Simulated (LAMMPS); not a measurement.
Molecular dynamics of SiC (zinc blende), 1000 atoms, at 2610 K and 0 GPa, heated as the crystal.

Computed with classical MD, pair style tersoff, file SiCGe.tersoff (SiCGe.tersoff-Si(D)-C); code LAMMPS.

- state found: crystal; no diffusion seen in 30 ps
- density: 2.9806 ± 0.0004 g/cm³
- volume per atom: 11.169 ± 0.002 Å³
- enthalpy per atom: -5.468 ± 0.001 eV
- first peak of g(r), C-Si: 1.91 Å, height 7.0
- coordination number of C by Si: 4.00 (counted to 2.90 Å)
- coordination number of Si by C: 4.00 (counted to 2.90 Å)
- most common C-Si-C angle: in the 3° bin centred on 109.5° (mean of all 109°)
- mean frequency of the velocity spectrum: 21.2 THz
- cost: roughly 4 core-minutes

Potential: file SiCGe.tersoff of the LAMMPS distribution; its header cites Tersoff, Phys Rev B, 39, 5566 (1989).

Caution: a run this short can hold a crystal over, or a liquid under, the potential's melting point.

States go by the mean squared displacement: a species diffuses where it passes 1.5 Å², still rises and gives D over 1e-6 cm²/s; a crystal has left its structure where atoms lie 0.35 Å off their sites on average or a cubic box changes its shape by 3 %.

Errors shown are sampling errors alone.

```
frequency (THz)  spectral density (1/THz), total  spectral density (1/THz), C  spectral density (1/THz), Si
---------------  -------------------------------  ---------------------------  ----------------------------
0.9325                                    0.0000                       0.0000                        0.0000
2.175                                     0.0002                       0.0001                        0.0001
3.418                                     0.0007                       0.0002                        0.0005
4.662                                     0.0061                       0.0018                        0.0043
5.905                                     0.0074                       0.0022                        0.0052
7.147                                     0.0058                       0.0016                        0.0042
8.390                                     0.0146                       0.0042                        0.0103
9.634                                     0.0235                       0.0069                        0.0166
10.88                                     0.0218                       0.0062                        0.0156
12.12                                     0.0396                       0.0117                        0.0279
13.36                                     0.0365                       0.0109                        0.0256
14.61                                     0.0376                       0.0113                        0.0263
15.85                                     0.0367                       0.0116                        0.0250
17.09                                     0.0332                       0.0113                        0.0219
18.34                                     0.0290                       0.0112                        0.0178
19.58                                     0.0294                       0.0127                        0.0167
20.82                                     0.0310                       0.0164                        0.0146
22.06                                     0.0469                       0.0372                        0.0096
23.31                                     0.0577                       0.0456                        0.0120
24.55                                     0.1030                       0.0740                        0.0290
25.79                                     0.1302                       0.0867                        0.0435
27.04                                     0.0454                       0.0254                        0.0200
28.28                                     0.0169                       0.0076                        0.0093
29.52                                     0.0095                       0.0036                        0.0060
30.77                                     0.0065                       0.0022                        0.0043
32.01                                     0.0048                       0.0015                        0.0033
33.25                                     0.0037                       0.0011                        0.0027
34.49                                     0.0031                       0.0009                        0.0022
35.74                                     0.0025                       0.0007                        0.0018
36.98                                     0.0021                       0.0006                        0.0015
38.22                                     0.0019                       0.0005                        0.0014
39.47                                     0.0016                       0.0004                        0.0012
40.71                                     0.0014                       0.0003                        0.0011
41.95                                     0.0013                       0.0003                        0.0010
43.20                                     0.0011                       0.0003                        0.0009
44.44                                     0.0010                       0.0002                        0.0008
45.68                                     0.0010                       0.0002                        0.0007
46.93                                     0.0009                       0.0002                        0.0007
48.17                                     0.0009                       0.0002                        0.0006
49.41                                     0.0008                       0.0003                        0.0006
50.65                                     0.0008                       0.0003                        0.0005
51.90                                     0.0006                       0.0002                        0.0004
53.14                                     0.0005                       0.0001                        0.0004
54.38                                     0.0004                       0.0001                        0.0003
55.63                                     0.0003                       0.0000                        0.0003
56.87                                     0.0003                       0.0000                        0.0003
58.11                                     0.0003                       0.0000                        0.0002
59.36                                     0.0002                       0.0000                        0.0002
60.60                                     0.0002                       0.0000                        0.0002
```
